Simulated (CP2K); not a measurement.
Worked example: self-consistent single point of Bi2Te3 (R3m, 5 atoms in the cell) in CP2K.

Level of theory: PBE, GPW, DZVP-MOLOPT-SR-GTH basis, GTH-PBE potentials (GTH_POTENTIALS) in CP2K 2026.2.

```
CELL_PARAMETERS angstrom
     10.52558     0.00000     0.00000
      9.60512     4.30459     0.00000
      9.60512     2.05388     3.78299
ATOMIC_POSITIONS crystal
  Bi 0.40163 0.40163 0.40163
  Bi 0.60000 0.60000 0.60000
  Te 0.00000 0.00000 0.00000
  Te 0.21000 0.21000 0.21000
  Te 0.79000 0.79000 0.79000
```

Reference input (self-consistent single point, DFT PBE, GPW, DZVP-MOLOPT-SR-GTH basis, GTH-PBE potentials (GTH_POTENTIALS)): CUTOFF = 400 Ry; REL_CUTOFF = 50 Ry; SMEAR/METHOD = FERMI_DIRAC; ELECTRONIC_TEMPERATURE = 116.05 K; KPOINTS/SCHEME = MONKHORST-PACK 3 3 3; XC_FUNCTIONAL = PBE; Bi/BASIS_SET = DZVP-MOLOPT-SR-GTH-q5; Bi/POTENTIAL = GTH-PBE-q5; Te/BASIS_SET = DZVP-MOLOPT-SR-GTH-q6; Te/POTENTIAL = GTH-PBE-q6; METHOD = GPW; EPS_DEFAULT = 1e-10. This run's input differs from it in these lines:

```diff
@@ -44,2 +44,6 @@
       &END XC_FUNCTIONAL
+      &XC_GRID
+        XC_SMOOTH_RHO NN10
+        XC_DERIV SPLINE2_SMOOTH
+      &END XC_GRID
     &END XC
```

Log, with long lists cut:

```
 SCF WAVEFUNCTION OPTIMIZATION

  Step     Update method      Time    Convergence         Total energy    Change
     1 NoMix/Diag. 0.40E+00      -     2.15385041       -35.7275760047 -3.57E+01
     2 Broy./Diag. 0.40E+00      -     0.10499169       -35.6033717339  1.24E-01
     3 Broy./Diag. 0.40E+00      -     0.03976130       -35.6778765840 -7.45E-02
     4 Broy./Diag. 0.40E+00      -     0.00718024       -35.6391219196  3.88E-02
     5 Broy./Diag. 0.40E+00      -     0.00453321       -35.5912004498  4.79E-02
     6 Broy./Diag. 0.40E+00      -     0.00034879       -35.5821529581  9.05E-03
     7 Broy./Diag. 0.40E+00      -     0.00011413       -35.5813517337  8.01E-04
     8 Broy./Diag. 0.40E+00      -     0.00003884       -35.5811690217  1.83E-04
     9 Broy./Diag. 0.40E+00      -     0.00000631       -35.5812741291 -1.05E-04
    10 Broy./Diag. 0.40E+00      -     0.00000516       -35.5813127087 -3.86E-05
    11 Broy./Diag. 0.40E+00      -     0.00000062       -35.5813193494 -6.64E-06
  *** SCF run converged in    11 steps ***

  Overlap energy of the core charge distribution:               0.00000000013112
  Self energy of the core charge distribution:                -76.29838004456829
  Core Hamiltonian energy:                                     15.35798104392604
  Hartree energy:                                              33.46850895243029
  Exchange-correlation energy:                                 -8.10942930056374
  Electronic entropic energy:                                  -0.00000000075254
  Fermi energy:                                                 0.16873466123763

  Total energy:                                               -35.58131934939713
  Total energy (extrapolated to T->0):                        -35.58131934902087

   [... lines left out ...]

 STRESS| Analytical stress tensor [bar]
 STRESS|                        x                   y                   z
 STRESS|      x        1.03796249679E+04  -3.37554795302E+03  -2.00813463938E+03
 STRESS|      y       -3.37554795302E+03   2.54437455796E+04  -4.29398003117E+02
 STRESS|      z       -2.00813463938E+03  -4.29398003117E+02   2.59099719471E+04
 STRESS| 1/3 Trace                                             2.05777808315E+04
```

The run converged in 11 iterations. Against the reference run the free energy rises by 57.8 meV/atom, the pressure goes from 2.27 to 2.06 GPa, the largest force goes from 0.356 to 0.369 eV/Å and the gap on the mesh hardly changes (0.283 to 0.278 eV).

The starting cell has typed, rounded lattice constants, without a prior relaxation at this level. Its lattice was rescaled by up to half a per cent. One atom was moved a little off its site on purpose. Spin-orbit coupling is off. Values carry the incompleteness of an atom-centred basis.

Cost on one core of a shared machine: roughly 70 s.
